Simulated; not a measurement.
O vacancy + O vacancy (V_O+V_O) in beta Ga2O3 (the name describes the start): one set of geometries, relaxed with PBE, evaluated (PAW, plane waves to 420 eV, 500 eV under r2SCAN) with PBE, r2SCAN.

Details: 120-site cell; 2×2×2 shifted k-points; start: the O(1) site; O(1) 2.84 Å away; charged states image-corrected; not converged in cell size; relaxed from one start, so a lower configuration may exist; flagged in the runs: a doubtful potential alignment, a host whose relaxation on this sampling wasn't shown to rest.

| quantity | PBE | r2SCAN |
|---|---|---|
| host gap (eV) | 2.01 | ? |
| ε(+2/+1) above the VBM (eV) | 1.32 | not settled |
| ε(+1/0) above the VBM (eV) | 0.80 | ? |
| largest moment on one atom at charge +1 (μB) | 0.05 | ? |
| neutral formation energy against O2 molecule in a box (eV) | 7.69 | ? |

Task: Given the lower rungs, what does r2SCAN give?

Result: 
- host gap (eV), r2SCAN: 2.65
- ε(+1/0) above the VBM (eV), r2SCAN: 1.21
- largest moment on one atom at charge +1 (μB), r2SCAN: 0.06
- neutral formation energy against O2 molecule in a box (eV), r2SCAN: 9.07

The program is an electronic-structure code.
